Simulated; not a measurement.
ZnInGaO4: pressure series

Consider ZnInGaO4 in an ordered model cell (space group R3m, No. 160). In the real crystal, Ga and Zn share their sites at random.

```yaml
crystal:
  lattice:
    - [1.65751, 0.95696, 8.58477]
    - [-1.65751, 0.95696, 8.58477]
    - [0.00000, -1.91393, 8.58477]
  atoms:
    - { symbol: In, position: [0.99705, 0.99705, 0.99705] }
    - { symbol: Ga, position: [0.21287, 0.21287, 0.21287] }
    - { symbol: Zn, position: [0.78131, 0.78131, 0.78131] }
    - { symbol: O, position: [0.13628, 0.13628, 0.13628] }
    - { symbol: O, position: [0.87884, 0.87884, 0.87884] }
    - { symbol: O, position: [0.28876, 0.28876, 0.28876] }
    - { symbol: O, position: [0.70489, 0.70489, 0.70489] }
```

Cell and atoms are relaxed at each pressure. The slight rise of c/a at 0.9 GPa is within the relaxation's tolerance, not a trend.

Calculations: PBEsol (PAW; 420 eV plane waves; without spin-orbit coupling), earlier PAW set.

```json
[
 {"change": "base", "c/a ratio": "7.769", "density": "6.38 g/cm³", "shortest interatomic distance": "3.617 bohr"},
 {"change": "pressure 0.9 GPa", "c/a ratio": "7.770", "density": "6.41 g/cm³", "shortest interatomic distance": "3.611 bohr"},
 {"change": "pressure 2.1 GPa", "c/a ratio": "7.767", "density": "6.46 g/cm³", "shortest interatomic distance": "3.603 bohr"},
 {"change": "pressure 4.5 GPa", "c/a ratio": "7.765", "density": "6.54 g/cm³", "shortest interatomic distance": "3.588 bohr"},
 {"change": "pressure 9 GPa", "c/a ratio": "7.761", "density": "6.69 g/cm³", "shortest interatomic distance": "3.562 bohr"},
 {"change": "pressure 15 GPa", "c/a ratio": "7.755", "density": "6.87 g/cm³", "shortest interatomic distance": "3.531 bohr"},
 {"change": "pressure 22.5 GPa", "c/a ratio": "?", "density": "?", "shortest interatomic distance": "?"},
 {"change": "pressure 30 GPa", "c/a ratio": "7.741", "density": "7.27 g/cm³", "shortest interatomic distance": "3.467 bohr"}
]
```

Task: Some entries are withheld; estimate them.

Result: 
- pressure 22.5 GPa, c/a ratio: 7.748
- pressure 22.5 GPa, density: 7.08 g/cm³
- pressure 22.5 GPa, shortest interatomic distance: 3.497 bohr

Load acts through the strain it causes; cell and atoms are relaxed under it. Whether these cells are dynamically stable was not tested. Competing high-pressure phases were not computed.
